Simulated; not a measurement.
Unnamed-code run on LiLaO3 (Pm-3m, 5 atoms in the cell): self-consistent single point.

Method of the run: PBEsol with spin-orbit coupling, PAW files made with PBE (plane waves; the unnamed code).

```
CELL_PARAMETERS angstrom
      3.82263     0.00000     0.00000
      0.00000     3.82263     0.00000
      0.00000     0.00000     3.82263
ATOMIC_POSITIONS crystal
  Li 0.50000 0.50000 0.50000
  La 0.00000 0.00000 0.00000
  O  0.50000 0.50000 0.00000
  O  0.00000 0.50000 0.50000
  O  0.50000 0.00000 0.50000
```

Reference input (self-consistent single point, DFT, PBEsol, plane waves, PAW files made with PBE): kpoints.mp_grid.grid = 6 6 6; hamiltonian.xc = pbesol; hamiltonian.pseudopotentials = {kind: paw} (the program's default PAW files); scf.occupations.method = fermi_dirac; scf.occupations.width = 0.0073 Ry. This run's input differs from it in these lines:

Unnamed-code input:
```diff
@@ -18,3 +18,6 @@
     paw: { folder: ./paw }
-    kind: paw
+    kind: paw_fr
+magnetization:
+  noncollinear: true
+  spin_orbit: true
 scf:
```

Output (repeated stretches shortened):

```
SCF iter   1: F=—  HF=-8054.980280 eV  |F-HF|=—  |Δ(HF+E_count)|=         —  Δρ=7.75e-2  dr2=3.36e0  dr2_m=0.00e0 (ungated)  ethr=3.10e-3  |M|=0.00e0 ∫|m|=0.00e0 μB  |m|>n=0.0e0 m-floor=0.0e0 τ_xc=0.0e0  β_m=0.30  ⟨swp⟩=4.0  Hψ=1815  notcnv=0
all-band conjugate gradients solve this SCF's bands
preconditioner: auto → Kerker (q_TF=auto, 2.486 Å⁻¹)
spin=Noncollinear: Kerker preconditioning applied to the charge; magnetization (m_x, m_y, m_z) channels mix plain (no charge-response kernel on spin).
   [... lines left out ...]
SCF iter   8: F=—  HF=-8054.394170 eV  |F-HF|=—  |Δ(HF+E_count)|=   1.29e-6  Δρ=2.82e-5  dr2=3.98e-7  dr2_m=0.00e0 (ungated)  ethr=1.61e-8  |M|=0.00e0 ∫|m|=0.00e0 μB  |m|>n=0.0e0 m-floor=0.0e0 τ_xc=0.0e0  β_m=0.94  ⟨swp⟩=2.0  Hψ=706  notcnv=0  defer=14
SCF iter   9: F=-8054.394170 eV  HF=-8054.394170 eV  |F-HF|=3.10e-8  |Δ(HF+E_count)|=   7.47e-8  Δρ=8.60e-6  dr2=4.41e-8  dr2_m=0.00e0 (ungated)  ethr=3.13e-10  |M|=0.00e0 ∫|m|=0.00e0 μB  |m|>n=0.0e0 m-floor=0.0e0 τ_xc=0.0e0  ⟨swp⟩=8.2  Hψ=1846  notcnv=0
SCF 1 converged in 9 iterations: F = -8054.394170 eV  dr2 = 4.41e-8
Magnetization: |M| = 0.0000 μB,  M = (+0.0000, +0.0000, +0.0000) μB
Absolute magnetization: 0.0000 μB (∫|m|)
  site 0: m = (+0.0000, +0.0000, +0.0000) μB, |m| = 0.0000 μB  (R = 0.79 Å)
  site 1: m = (+0.0000, +0.0000, +0.0000) μB, |m| = 0.0000 μB  (R = 1.11 Å)
  site 2: m = (+0.0000, +0.0000, +0.0000) μB, |m| = 0.0000 μB  (R = 0.79 Å)
  site 3: m = (+0.0000, +0.0000, +0.0000) μB, |m| = 0.0000 μB  (R = 0.79 Å)
  site 4: m = (+0.0000, +0.0000, +0.0000) μB, |m| = 0.0000 μB  (R = 0.79 Å)
Free energy (F): -8054.394170 eV
Internal energy: -8054.204238 eV  (E = F + TS)
E sigma→0 (E₀):  -8054.299204 eV
Entropy (-TS):   -0.189931 eV (-37.986 meV/atom)
Fermi energy:    8.661707 eV
--- Forces (eV/Å), atoms counted from 1 ---
  atom   1  Li    -0.00000000     0.00000000    -0.00000000
   [... zero for the other atoms too ...]
--- Stress (GPa, compression-positive) ---
       -7.770422      -0.000000       0.000000
       -0.000000      -7.770422       0.000000
        0.000000       0.000000      -7.770422
  P = ⅓ Tr σ = -7.7704 GPa (-77.704 kbar)
  The stress holds the Pulay correction. Without it, at fixed plane waves, as pw.x and ABINIT print it: P = -8.2383 GPa
```

The run converged in 9 iterations. No starting moments were set, so the magnetization was held at zero: the zero moments are imposed, and a magnetic state was not tried. Against the reference run the pressure hardly changes (-7.76 to -7.77 GPa).

The starting cell comes from a database of computed structures (which also holds hypothetical and non-ambient phases and stackings), without a prior relaxation at this level. With a pressure of about -8 GPa the cell is away from its equilibrium volume at this level. The unnamed code's pressure includes its estimate of the finite-basis (Pulay) stress.
